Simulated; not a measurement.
Defect: In-vacancy pair (In on one host Si site, one Si site vacant) in silicon, charge state -1. These are PBE, PAW (plane waves to 420 eV) values and carry that method's errors.

Settings: 216 host sites, the relaxed PBE lattice, one k-point at (0.250, 0.250, 0.250), smearing 0.01 eV, spin-restricted, no image-charge correction. Energies are static. The charge state is imposed; whether it is stable for some Fermi level was not computed. Forms of the defect that were not tried may lie lower. The start lies 1.12 eV above the lowest site run (PBE, both spin-restricted; letting that lowest site spin-polarize lowers it by a further 0.07 eV or so, while the start and end of this step stay non-magnetic). On the k-point mesh the defect's levels are only partly filled at one site or more.

Barriers: single points on a 2×2×2 k-point mesh shifted by half a step at the bands' geometries (they differ from the bands' own by up to 0.10 eV, and are uncertain by about as much).

The step: a nearby Si atom hops onto the vacant site (In-vacancy distance between ideal sites 3.87 → 5.96 Å); the atom moves 1.76 Å along (-0.27, -0.12, -0.12) of the unit cell; the moving atom starts with neighbours 2 Si at 2.38, Si at 2.53, Si at 2.65 Å and ends with 2 Si at 2.40, Si at 2.44, Si at 2.83 Å.

Q: Estimate the migration barrier of this step that PBE, PAW returns for this input.

A: 0.50 eV forward and 0.23 eV backward. At the saddle the moving atom has neighbours Si at 2.51, Si at 2.63, Si at 2.67, Si at 2.71, Si at 2.82, Si at 2.86 Å. The program found a first-order saddle point.
